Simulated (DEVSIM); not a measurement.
Device: Schottky contact on n-type GaP, at 350 K.

| layer (left to right) | material | thickness (μm) | Nd (cm⁻³) | τn (s) | τp (s) |
|---|---|---|---|---|---|
| 1 | GaP | 0.680 | 4.1e16 | 1.5e-7 | 1.5e-7 |

Left contact: Schottky, work function 5.35 eV, emission velocity 9e6 cm/s. Right contact: ohmic. Voltage is applied to the left contact. Recombination: SRH at mid-gap, Auger. Mobility is μmin + (μ − μmin)/(1 + (N/Nref)^α).

This is a model device: material constants are rounded textbook-type values typed into the input, and sizes, dopings and lifetimes were drawn at random. Values at 300 K; Nc and Nv go as T^1.5, mobilities as T to minus their exponent, the gap by Varshni's rule with the affinity fixed.

```tsv
parameter	GaP
gap (eV)	2.26
affinity (eV)	3.8
permittivity	11.1
Nc (cm⁻³)	1.8e19
Nv (cm⁻³)	1.9e19
μn (cm²/Vs)	250
μp (cm²/Vs)	150
μn,min	10
μp,min	10
Nref,n	4.4e18
Nref,p	1e18
αn	0.8
αp	0.85
T exponent of μn	1.6
T exponent of μp	1.98
Cn (cm⁶/s)	1e-30
Cp (cm⁶/s)	1e-30
Varshni α (eV/K)	0.00058
Varshni β (K)	372
```

DEVSIM, 1D drift-diffusion, Boltzmann statistics, complete ionisation; no tunnelling, impact ionisation, image-force lowering or self-heating. Metal contacts follow the ideal Schottky-Mott rule: no Fermi-level pinning, no interface dipoles.

Base results: dark forward voltage at 1 A/cm² (V) 1.046; dark forward voltage at 100 A/cm² (V) 1.197; largest field in the device at zero bias (V/cm) 130000; potential step across the device at zero bias (V) 1.360.

Task: What follows from this one change: doping Nd of layer 1 4.1e+16 → 1.2e+15 cm^-3?

Result: dark forward voltage at 1 A/cm² 1.046 → 1.094 V; dark forward voltage at 100 A/cm² 1.197 → 1.423 V; largest field in the device at zero bias 130000 → 25000 V/cm; potential step across the device at zero bias 1.360 → 1.253 V.

Task: What follows from this one change: thickness of layer 1 0.68 → 3.4 μm?

Result: dark forward voltage at 1 A/cm² little changed (1.046 V); dark forward voltage at 100 A/cm² 1.197 → 1.221 V; largest field in the device at zero bias little changed (130000 V/cm); potential step across the device at zero bias little changed (1.360 V).

Task: What follows from this one change: temperature 350 → 300 K?

Result: dark forward voltage at 1 A/cm² 1.046 → 1.122 V; dark forward voltage at 100 A/cm² 1.197 → 1.250 V; largest field in the device at zero bias little changed (130000 V/cm); potential step across the device at zero bias 1.360 → 1.393 V.
